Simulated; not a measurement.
Results of r²SCAN+rVV10 (PAW) for TaSe₂ (P-3m1, No. 164, 3 atoms in the cell; start mp-11324; undistorted form, which takes a superstructure on cooling).

Input file:

Input:
```yaml
crystal:
  lattice:
    - [3.4624490524, 0.0, 0.0]
    - [-1.7312245262, 2.9985688387, 0.0]
    - [0.0, 0.0, 6.2628725706]
  atoms:
    - { symbol: Ta, position: [0.0, 0.0, 0.0] }
    - { symbol: Se, position: [0.6666666667, 0.3333333333, 0.7408830036] }
    - { symbol: Se, position: [0.3333333333, 0.6666666667, 0.2591169964] }
basis:
  ecutwfc: 560
  ecutrho_ratio: 4
  xc_grid: 3
kpoints:
  mp_grid: { grid: [18, 18, 8] }
hamiltonian:
  xc: r2scan
  dispersion: rvv10
  pseudopotentials: { paw: { folder: ./paw }, kind: paw }
scf:
  occupations: { method: fermi_dirac, width: 0.05 }
output:
  forces: true
  stress: true
  eigenvalues: true
relax:
  f_tol: 0.004
  escape_saddle: false
  max_steps: 80
  cell: { stress_tol: 0.02, fix: [volume] }
```

The run printed, among other lines:

```
Relaxation: its limit of steps is 80 (relax.max_steps)
Crystal: 3 atoms, lattice volume = 65.024 Å³
Basis set: ecut = 560 eV, 1957 PW (Γ), exchange–correlation on 81×81×150 points (27 copies of the dense FFT grid, shifted against one another)
Bands: 27, of which v1, the nominal top of the filled ones, is band 23 counted from 1 (22 counted from 0)
Symmetry: 12 space group operations
Space group: P-3m1 (ITA 164), of the structure as read, at distance tolerance 4.0e-5 Å
k-points: 266 of 2592
Initial density: superposition of atomic densities (chi_scale 0.1, normalization cell, long waves kept (reshape's long-wave potential 0.10 eV rms))
Functional: x = r2scan, c = r2scan + rvv10(b = 11.95, C = 0.0093); τ floored in thin density (d = 2e-4 eV/Å³)
SCF iter   1: F=—  HF=-20901.640599 eV  |F-HF|=—  |Δ(HF+E_count)|=         —  Δρ=8.49e-2  dr2=1.99e1  dr2_τ=4.48e-1
SCF iter   2: F=—  HF=-20898.915711 eV  |F-HF|=—  |Δ(HF+E_count)|=    2.72e0  Δρ=3.43e-2  dr2=2.00e0  dr2_τ=6.54e-1
  ...
SCF 1 converged in 8 iterations: F = -20898.789176 eV  dr2 = 9.41e-8
Crystal: 3 atoms, lattice volume = 65.024 Å³
Basis set: ecut = 560 eV, 1955 PW (Γ), exchange–correlation on 81×81×150 points (27 copies of the dense FFT grid, shifted against one another)
Initial density: handed on by an earlier stage of this run
SCF 2 converged in 6 iterations: F = -20898.780271 eV  dr2 = 1.21e-7
Crystal: 3 atoms, lattice volume = 65.024 Å³
SCF 3 converged in 10 iterations: F = -20898.795974 eV  dr2 = 1.56e-13
Crystal: 3 atoms, lattice volume = 65.024 Å³
SCF 4 converged in 5 iterations: F = -20898.795976 eV  dr2 = 3.60e-10
Crystal: 3 atoms, lattice volume = 65.024 Å³
SCF iter   4: F=—  HF=-20898.795974 eV  |F-HF|=—  |Δ(HF+E_count)|=  5.09e-11  Δρ=1.07e-7  dr2=6.23e-12  dr2_τ=5.58e-13
SCF iter   5: F=-20898.795974 eV  HF=-20898.795974 eV  |F-HF|=3.64e-12  |Δ(HF+E_count)|=  1.09e-11  Δρ=2.94e-8  dr2=4.39e-13  dr2_τ=1.28e-14
SCF 5 converged in 5 iterations: F = -20898.795974 eV  dr2 = 4.39e-13
SCF converged after 5 iterations
Free energy (F): -20898.795974 eV
Internal energy: -20898.782978 eV  (E = F + TS)
E sigma→0 (E₀):  -20898.789476 eV
Fermi energy:    11.608355 eV
--- Forces (eV/Å), atoms counted from 1 ---
  atom   1  Ta     0.00000000    -0.00000000     0.00000000
  atom   2  Se    -0.00000000     0.00000000     0.00094622
  atom   3  Se    -0.00000000    -0.00000000    -0.00094622
--- Stress (GPa, compression-positive) ---
        0.801888       0.000000      -0.000000
        0.000000       0.801888      -0.000000
       -0.000000      -0.000000       0.786348
  P = ⅓ Tr σ = 0.7967 GPa (7.967 kbar)
```

The cell is one volume of an energy–volume scan, off the minimum.

The PAW data were made under PBE.

Note: the relaxation could not lower the start's symmetry, so the cell can be a saddle point above a distorted one.

A start named mp-… is a Materials Project structure, which need not be a measured phase.
